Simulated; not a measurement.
## Unnamed-code run on Cd (P-3m1, 2 atoms in the cell): self-consistent single point

Method: PBE (plane waves, PAW; the unnamed code).

The input file:

Unnamed-code input:
```yaml
crystal:
  lattice:
    - [1.48553000, -2.57301300, 0.00000000]
    - [1.48553000, 2.57301300, 0.00000000]
    - [0.00000000, 0.00000000, 5.60314000]
  atoms:
    - { symbol: Cd, position_ang: [1.48553000, 0.85767272, 1.45078742] }
    - { symbol: Cd, position_ang: [1.48553000, -0.85767272, 4.20235500] }
basis:
  ecutwfc: 420.0
kpoints:
  mp_grid: { grid: [13, 13, 6] }
hamiltonian:
  xc: pbe
  pseudopotentials: { kind: paw }
scf:
  occupations: { method: gaussian, width: 0.1 }
output:
  forces: true
  eigenvalues: true
  stress: true
```

The program printed (abridged):

```
WARN the atoms were moved onto the symmetric positions of the space group found under crystal.symmetry.tolerance 1.0e-5 (fractional …
WARN dft: RAYON_NUM_THREADS=1 ignored (pool sized by the plan → 1); use --threads N
Pseudopotentials: kind: paw
Pseudopotential: Cd, paw, valence charge 20
Crystal: 2 atoms, lattice volume = 42.834 Å³
Basis set: ecut = 420 eV, 835 PW (Γ), exchange–correlation on 40×40×80 points (8 copies of the dense FFT grid, shifted against one another)
Bands: 24, of which v1, the nominal top of the filled ones, is band 20 counted from 1 (19 counted from 0)
Symmetry: 12 space group operations
Space group: P-3m1 (ITA 164), of the structure as read, at distance tolerance 3.5e-5 Å
k-points: 112 of 1014
Initial density: superposition of atomic densities (neutral atoms: chi_scale 0, normalization atom), corrected by the library's trained network
Initial wavefunctions: pseudopotential atomic-orbital guess
Eigensolver: davidson
Functional: x = pbe(κ = 0.804, μ = 0.2195149727645171), c = pbe(β = 0.06672455060314922)
SCF iter   1: F=—  HF=-16508.887241 eV  |F-HF|=—  |Δ(HF+E_count)|=         —  Δρ=8.35e-4  dr2=3.60e-4  ethr=1.77e-3  ⟨swp⟩=5.6  Hψ=10238  notcnv=0
all-band conjugate gradients solve this SCF's bands
preconditioner: auto → Kerker (q_TF=auto, 2.697 Å⁻¹)
SCF iter   2: F=—  HF=-16508.887809 eV  |F-HF|=—  |Δ(HF+E_count)|=   5.68e-4  Δρ=5.60e-4  dr2=1.79e-4  ethr=8.99e-7  ⟨swp⟩=2.1  Hψ=4913  notcnv=0
SCF iter   3: F=—  HF=-16508.887811 eV  |F-HF|=—  |Δ(HF+E_count)|=   1.48e-6  Δρ=1.00e-4  dr2=6.93e-6  ethr=4.47e-7  ⟨swp⟩=2.9  Hψ=3978  notcnv=0
SCF iter   4: F=—  HF=-16508.887816 eV  |F-HF|=—  |Δ(HF+E_count)|=   4.86e-6  Δρ=5.55e-5  dr2=7.60e-7  ethr=1.73e-8  ⟨swp⟩=2.0  Hψ=4032  notcnv=0
iter 5 did not close the SCF: its close was put off for the readings that it lacked (scf_convergence_deferred on its scf_iter line)
SCF iter   5: F=-16508.887816 eV  HF=-16508.887816 eV  |F-HF|=2.58e-8  |Δ(HF+E_count)|=   6.22e-9  Δρ=1.52e-5  dr2=8.99e-8  ethr=1.90e-9  ⟨swp⟩=2.0  Hψ=4334  notcnv=0
SCF iter   6: F=-16508.887816 eV  HF=-16508.887816 eV  |F-HF|=9.01e-9  |Δ(HF+E_count)|=   5.96e-8  Δρ=3.49e-6  dr2=1.54e-8  ethr=2.25e-10  ⟨swp⟩=2.2  Hψ=8942  notcnv=0
SCF 1 converged in 6 iterations: F = -16508.887816 eV  dr2 = 1.54e-8
SCF converged after 6 iterations
Free energy (F): -16508.887816 eV
Harris-Foulkes:  -16508.887816 eV  (|F-HF|=9.01e-9)
Internal energy: -16508.885188 eV  (E = F + TS)
E sigma→0 (E₀):  -16508.886502 eV
Entropy (-TS):   -0.002628 eV (-1.314 meV/atom)
Fermi energy:    14.867407 eV
--- Per-component energies (eV) ---
  E_band       = -783.931891
  E_kinetic    = 1010.064170
  E_local      = -5855.425958  (includes V_loc(G=0)·N_el)
  E_nonlocal   = 63.932778
  E_hartree    = 2759.207090
  E_xc         = -354.798957
  E_vxc        = -445.105746  (∫ρ·V_xc dr)
  E_paw        = -8163.689755  (= ΣΔE_a)
  E_vpaw       = -1075.813659  (= ΣTr[D̂ρ^β])
  E_aug_tail   = 0.000029  (compensation charges beyond the density's cutoff)
  E_ewald      = -5968.174585
  E_smearing   = -0.002628  (= −TS)
  E_closure    = 0.000000  (closes the sum)
  Σ components = -16508.887816   (vs F -16508.887816, Δ=0.00e0)
--- Forces (eV/Å), atoms counted from 1 ---
  atom   1  Cd    -0.00000000     0.00000000    -0.10331348
  atom   2  Cd     0.00000000    -0.00000000     0.10331348
  max |Σ_I F_I| component: 2.78e-17 eV/Å
--- Stress (GPa, compression-positive) ---
        3.856201      -0.000000      -0.000000
       -0.000000       3.856201      -0.000000
       -0.000000      -0.000000       2.293056
  P = ⅓ Tr σ = 3.3352 GPa (33.352 kbar)
  The stress holds the Pulay correction. Without it, at fixed plane waves, as pw.x and ABINIT print it: P = 3.2691 GPa
--- Band table (eV; the first three rows and the last of 112) ---
  k-point 0: bands = ["-88.2773", "-88.2762", "-49.3376", "-49.3173", "-49.2989", "-49.2989", "-49.2966", "-49.2966", "4.9313", "5.2046", "5.5765", "5.5765", "5.6287", "5.6287", "5.9337", "6.1079", "6.1079", "6.3658", "6.3658", "11.7810", "11.8370", [...]
  k-point 1: bands = ["-88.2773", "-88.2762", "-49.3363", "-49.3186", "-49.2987", "-49.2987", "-49.2968", "-49.2968", "4.9489", "5.1863", "5.5751", "5.5751", "5.6214", "5.6214", "6.1016", "6.1299", "6.1299", "6.3527", "6.3527", "10.0587", "13.8304", [...]
  k-point 2: bands = ["-88.2771", "-88.2764", "-49.3327", "-49.3221", "-49.2983", "-49.2983", "-49.2971", "-49.2971", "4.9967", "5.1371", "5.5759", "5.5759", "5.6041", "5.6041", "6.1847", "6.1847", "6.3151", "6.3151", "6.6021", "8.6021", "16.0952", [...]
  k-point 111: bands = ["-88.2720", "-88.2720", "-49.3403", "-49.3400", "-49.3326", "-49.3320", "-49.3197", "-49.3194", "5.3752", "5.3763", "5.5386", "5.5939", "5.7320", "5.7557", "5.9423", "5.9592", "6.3546", "6.3628", "14.9260", "15.0817", [...]
```

The run converged in 6 iterations.

The starting cell has typed, rounded lattice constants, without a prior relaxation at this level. Its lattice was rescaled by up to half a per cent. One atom was moved a little off its site on purpose. With a pressure of about 3 GPa the cell is away from its equilibrium volume at this level. The unnamed code's pressure includes its estimate of the finite-basis (Pulay) stress.
